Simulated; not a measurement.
**Monolayer 1T PbI2 under -2 % biaxial strain**

Method: HSE06, at the PBE geometry (plane waves to 420 eV, PAW).

Set-up: 3 atoms; mesh 6x6x1; 0.025 eV smearing; dipole correction on; single point; on the structure that PBE left under its start's symmetry; no spin, no spin-orbit, no U.

| Property | Value |
|---|---|
| gap of the slab on its k-mesh | 3.35 eV |
| highest filled level below the top vacuum level | 6.95 eV |
| cost | about 5 core-minutes (a rough figure) |
